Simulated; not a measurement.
Start from Mg2Ge in the anti-fluorite structure (space group Fm-3m, No. 225; a = 6.364 Å).

The other end (x = 1) is Si2Ge in the anti-fluorite structure (space group Fm-3m, No. 225; a hypothetical phase, not in the database extracts checked): 18.37 Å³/atom, gap zero; this end may not be an ambient phase.

The values are results of PBEsol, no spin-orbit coupling, not measurements.

Before the change:

| Quantity | Result |
|---|---|
| Band gap | 0.08 eV |
| Volume per atom | 21.48 Å³ |

Now apply this change: Si replaces 62.5 % of the Mg, ordered in a cell of 12 atoms (starting symmetry Pm) and fully relaxed.

Starting cell:

```xyz
12
Lattice="0.0000 -3.0831 -3.0831 -6.1663 3.0831 -3.0831 6.1663 3.0831 -3.0831" Properties=species:S:1:pos:R:3 pbc="T T T"
Ge     0.0000     0.0000     0.0000
Ge    -3.0831     3.0831    -6.1663
Ge    -3.0831     0.0000    -3.0831
Ge     0.0000     3.0831    -3.0831
Si    -4.6247     1.5416    -4.6247
Si    -1.5416     4.6247    -4.6247
Mg    -1.5416     1.5416    -1.5416
Mg     1.5416     1.5416    -4.6247
Si    -1.5416     1.5416    -4.6247
Si     1.5416     4.6247    -4.6247
Si     1.5416     1.5416    -1.5416
Mg     4.6247     1.5416    -4.6247
```

Question: What does the calculation give for the mixing energy after the change?

Answer: The mixing energy amounts to -0.12 eV/atom (to 0.01 eV only: unlike meshes or grids) (against an end that may be hypothetical).

Question: Predict the new band gap.

Answer: The band gap changes from 0.08 eV to zero.

Question: How does this affect the volume per atom?

Answer: The volume per atom drops by 2.915 Å³ to 18.57 Å³.

These are small ordered cells, not random alloys; other orderings at the same x differ. Stability against distortions was not tested. All final runs are without spin polarisation. Under x(Si) = 0.625, 12 atoms, Pm the cell changed shape so far that it is another structure. A zero or small gap of Mg2Ge can be the functional's error rather than a property of the material.
